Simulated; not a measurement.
A stack in vacuum: Al-slab (√3×√3) on hBN (2×2), twisted by 30.0° (the planes next to the gap being B/N below and Al above; layers strained to one cell); the local minimum reached from a spacing of 2.1 Å, and another start can end elsewhere.

Computed with PBE+D3(BJ) (plane waves to 420 eV, PAW). Spin–orbit coupling is left out. Its k-point mesh 9×9×1, Fermi–Dirac width 0.05 eV. A dipole correction is on.

Q: Predict its spacing, binding and band alignment.

A: The gap between facing atomic planes is 3.51 Å. The step of the vacuum level across the stack (top less bottom) comes out as +0.46 eV and the in-plane strain of Al-slab against the same thin slab relaxed alone is +5.0 %. The interaction energy of the frozen layers is -18.1 meV/Å² and the end of the far start of the same cell is spacing 3.50 Å, energy 0.0 meV/Å² against this one. The interaction energy without the D3 term at this geometry is +2.5 meV/Å², the work functions of the lower and upper faces comes out as 3.38 and 3.84 eV and the electron and hole barriers of hBN, by shifting the isolated sheet's edges rigidly with the potential inside it is 2.18 and 2.49 eV. The work function of the free Al-slab face is 3.87 eV and the electron barrier by the Schottky–Mott rule, from the layers frozen as in the stack comes out as 2.75 eV.
